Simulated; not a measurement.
## Formation energies carbides, borides, silicides and germanides: r2SCAN from PBE

Each is the energy of the compound less that of its elements in their usual solids (graphite, black P, α-B, solid Br, I and Hg) or diatomic gases, per atom. Values in eV/atom. Rows that turn metallic or change their spin order or moment between the two levels are left out.

Computed with an electronic-structure code (plane waves, PAW), the program's default PAW set, cutoff 420 eV, 500 eV for r2SCAN. The structures are at rest with PBE+D3(BJ); other levels are single points on them. Neutral cells; Fermi-Dirac smearing of at most 0.10 eV in the solids, energies taken to zero width. The lattices are those relaxed with PBE+D3(BJ), so at other levels the solids can be strained, which adds to the spread. A dispersion term (D3(BJ), or D4 for r2SCAN) was computed beside these levels and is taken off wherever the name lacks it. Nuclei at rest; no vibrational terms. Spin-orbit coupling is left out. † marks rows with a model cell or a structure that isn't matched here to a measured phase.
- A relaxation starts from a structure prepared with the learned potential CHGNet (row 7).
- A relaxation runs on a coarser mesh than the energies (row 2; row 7).

| system | spin state with PBE | PBE | r2SCAN |
|---|---|---|---|
| 1. SnMo2C (P6₃/mmc) † | solids without spin | 0.00 | (withheld) |
| 2. CsC16 (Cm) † | solids without spin | -0.04 | -0.05 |
| 3. SnSiGeC (Pmm2) † | solids without spin | 0.45 | 0.44 |
| 4. TiC (P6₃/mmc) † | solids without spin | -0.59 | -0.75 |
| 5. Ba3PtC (anti-perovskite) † | solids without spin | 0.26 | 0.20 |
| 6. PbSi (zinc blende) † | solids without spin | 0.45 | 0.41 |
| 7. Li4C23 (Pm-3n) † | solids without spin | 0.54 | 0.56 |
| 8. TiC (NiAs type) † | solids without spin | -0.40 | -0.54 |

Fit a straight line of the r2SCAN value against the PBE value to the complete rows and predict the withheld entry.

With x = the PBE value and y = the r2SCAN value, the seven complete rows give Σx = 0.67, Σy = 0.27, Σx² = 1.2739, Σxy = 1.3974. The slope is b = (nΣxy − ΣxΣy)/(nΣx² − (Σx)²) = 1.134 and the intercept a = (Σy − bΣx)/n = -0.070 eV/atom. The fitted rows themselves scatter about the line by 0.03 eV/atom (root mean square; median size 0.02), most for row 2 (0.07). For row 1, x = 0.00 gives y = -0.070 + (1.134) × (0.00) = -0.07 eV/atom. The run itself gives 0.00 eV/atom, so the line misses by 0.07 eV/atom.

The program is a code for electronic structure.
